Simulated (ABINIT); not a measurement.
Sensitivity of a calculation on Te (P3_221, 3 atoms in the cell) to its settings

```xyz
3
Lattice="4.4469 0.0000 0.0000 -2.2235 3.8512 0.0000 0.0000 0.0000 5.9149" Properties=species:S:1:pos:R:3 pbc="T T T"
Te     1.1962     0.0000     0.9858
Te    -0.5981     1.0360     4.9291
Te     1.6254     2.8152     2.9575
```

Base run A: ABINIT 10.0.3 with PBEsol, PAW (JTH v2.0 PBE PAW, files made for PBE), self-consistent single point.

Its settings: pseudos = [Te.GGA_PBE-JTH.xml]; ecut = 40 Ry; pawecutdg = 80 Ry; pawxcdev = 0; ixc = -116133; occopt = 7; tsmear = 0.1 eV; ngkpt = 6 6 4; nshiftk = 1; shiftk = 0 0 0; potentials = JTH v2.0 PBE PAW; nband = 14; kptopt = 1; nstep = 100; tolvrs = 1e-11.

The starting cell comes from a database of published, mostly measured structures (it also holds non-ambient and calculated ones), without a prior relaxation at this level. The potentials were made for another functional than the one used.

ΔF is the free energy per atom less that of run A. A dash stands where there is no value to compare (another energy zero or no entropy term, no result, no spin, no clean gap, or a mesh too coarse for one). Absolute energies have different zeros for different potentials, functionals, Hubbard and dispersion terms and are not compared across them.

Runs:
- B: tolvrs: 1e-11 → default; toldfe: default → 0.00037 Ha
- C: nband: 14 → 13
- D: kptopt: 1 → 2; nsym: default → 1
- E: ecut: 40 Ry → 80 Ry; pawecutdg: 80 Ry → 160 Ry
- F: pseudos: [Te.GGA_PBE-JTH.xml] → [Te.LDA_PW-JTH.xml]; ixc: -116133 → 7; nband: 14 → 30; kptopt: 1 → 4; potentials: JTH v2.0 PBE PAW → JTH v2.0 LDA PAW; nspinor: default → 2; and 1 further keys [LDA (PW92), spin-orbit coupling]
- G: tsmear: 0.1 eV → 0.2 eV
- H: tolvrs: 1e-11 → 1e-09
- I: iscf: default → 13
- J: ecutsm: default → 0.5 Ha
- K: wfoptalg: default → 0

```
run  ΔF (meV/atom)  pressure (GPa)  largest force (eV/Å)  k-points
---  -------------  --------------  --------------------  --------
A             0.00           -0.60                 0.202        24
B             0.01           -0.65                 0.214        24
C             0.00           -0.60                 0.202        24
D             0.00           -0.60                 0.202        76
E            -0.44           -0.61                 0.203        24
F                –           -1.36                 0.185        34
G            -0.57           -0.60                 0.202        24
H             0.00           -0.60                 0.202        24
I             0.00           -0.60                 0.202        24
J             0.01           -0.60                 0.202        24
K             0.00           -0.60                 0.202        24
```

Run H against A: The free energy hardly moves (within 1 meV/atom), the pressure stays at -0.60 GPa and the largest force stays at 0.202 eV/Å.

Run B against A: The free energy stays essentially unchanged (within 1 meV/atom), the pressure hardly changes (-0.60 to -0.65 GPa) and the largest force goes from 0.202 to 0.214 eV/Å.

Run F against A: The pressure goes from -0.60 to -1.36 GPa and the largest force goes from 0.202 to 0.185 eV/Å.
